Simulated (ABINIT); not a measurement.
**Several settings converged on GeTe (R3m, 2 atoms in the cell)**

```
GeTe
1.0
    2.10078     1.21288     3.69006
   -2.10078     1.21288     3.69006
    0.00000    -2.42577     3.69006
Ge Te
1 1
Direct
  0.99675   0.99675   0.99675
  0.52878   0.52878   0.52878
```

Base method: PBE, norm-conserving pseudopotentials (PseudoDojo nc-sr-05 PBE standard) (plane waves; ABINIT 10.0.3).

Base settings: pseudos = [Ge.upf, Te.upf]; ecut = 1116 eV; occopt = 1; ngkpt = 3 3 3; nshiftk = 1; shiftk = 0 0 0; potentials = PseudoDojo nc-sr-05 PBE standard; nband = 17; kptopt = 1; nstep = 80.

The count of work is k-points × plane waves × bands × iterations; it is no time. Core times come from one kind of shared machine, to one figure; runs under 30 s give none.

**The k-point mesh**

The second cell is the first with its lattice scaled by 0.98.

Only quantities that move along the ladder and can be compared are tabulated.

| ngkpt | free energy less the last step's (meV/atom) | energy of the compressed cell less the first (meV/atom) | pressure (GPa) | largest difference of a force vector from the last step's (eV/Å) | gap on the mesh (eV) | count of work / last | core time / last (rough) |
|---|---|---|---|---|---|---|---|
| 2 2 2 | 783.08 | 112.66 | 8.67 | 2.223 | 0.565 | 0.020 | – |
| 3 3 3 | -41.24 | 18.49 | 0.15 | 0.251 | 1.530 | 0.052 | 0.06 |
| 5 5 5 | -9.95 | 15.32 | -0.03 | 0.103 | 0.768 | 0.16 | 0.2 |
| 6 6 6 | -4.99 | 16.52 | 0.06 | 0.060 | 0.612 | 0.28 | 0.3 |
| 8 8 8 | -1.05 | 16.20 | 0.05 | 0.014 | 0.550 | 0.59 | 0.6 |
| 10 10 10 | 0.00 | 16.14 | 0.05 | 0.000 | 0.583 | 1.0 | 1 |

Coarsest ngkpt that holds the energy of the compressed cell less the first within 2 meV/atom of the last step, with all finer ones: 5 5 5, at 0.16 of the last step's count of work and about 0.2 of the last step's time; the step before is off by 2.3 meV/atom.

Coarsest ngkpt that holds the pressure within 1 GPa of the last step, with all finer ones: 3 3 3, at 0.052 of the last step's count of work and about 0.06 of the last step's time; the step before is off by 8.6 GPa.

The gap on the mesh jumps up and down from mesh to mesh; it is no smooth measure of convergence.

**Shifted k-point meshes**

In this ladder: shiftk = 0.5 0.5 0.5.

Only quantities that move along the ladder and can be compared are tabulated.

| ngkpt | free energy less the last step's (meV/atom) | pressure (GPa) | largest difference of a force vector from the last step's (eV/Å) | count of work / last | core time / last (rough) |
|---|---|---|---|---|---|
| 2 2 2 | -164.03 | 0.31 | 0.114 | 0.037 | – |
| 4 4 4 | -14.66 | 0.08 | 0.180 | 0.17 | 0.2 |
| 6 6 6 | -4.56 | -0.05 | 0.034 | 0.47 | 0.6 |
| 8 8 8 | 0.00 | 0.02 | 0.000 | 1.0 | 1 |

Coarsest ngkpt that holds the pressure within 0.2 GPa of the last step, with all finer ones: 4 4 4, at 0.17 of the last step's count of work and about 0.2 of the last step's time; the step before is off by 0.30 GPa.

Coarsest ngkpt that holds the free energy within 5 meV/atom: not settled: the last two steps still differ by 4.6 meV/atom, over half the tolerance, so the ladder does not show it.

Coarsest ngkpt that holds the forces within 0.02 eV/Å: not settled: the last two steps still differ by 0.034 eV/Å, over half the tolerance, so the ladder does not show it.

**The width of Fermi-Dirac smearing**

In this ladder: occopt = 3; nband = 21.

The mesh stays at the base's 3 3 3, so the ladder's end is converged at best in this setting alone. The gap on this mesh is 1.530 eV, against 0.583 eV on 10 10 10, and a wide gap hides the effect of smearing: the widths below hold for this mesh only and may be too wide on a dense one.

Only quantities that move along the ladder and can be compared are tabulated; the gap is left out on so coarse a mesh.

| tsmear | free energy less the last step's (meV/atom) | pressure (GPa) | largest difference of a force vector from the last step's (eV/Å) |
|---|---|---|---|
| 0.0367493 Ha | -659.68 | 3.10 | 0.633 |
| 0.0183747 Ha | -88.24 | 0.20 | 0.201 |
| 0.00734986 Ha | -2.09 | 0.12 | 0.009 |
| 0.00073499 Ha | 0.00 | 0.15 | 0.000 |

Widest tsmear that holds the forces within 0.02 eV/Å of the last step, with all finer ones: 0.00734986 Ha; the step before is off by 0.20 eV/Å.

Widest tsmear that holds the pressure within 1 GPa of the last step, with all finer ones: 0.0183747 Ha; the step before is off by 2.9 GPa.

Widest tsmear that holds the free energy within 5 meV/atom of the last step, with all finer ones: 0.00734986 Ha; the step before is off by 88 meV/atom.

On the base run: the starting cell comes from a database of computed structures (which also holds hypothetical and non-ambient phases and stackings), without a prior relaxation at this level. Its lattice was rescaled by up to half a per cent. One atom was moved a little off its site on purpose. Spin-orbit coupling is off. Another mesh or the band path of this cell gives a smaller gap, so this value is not converged in the mesh.
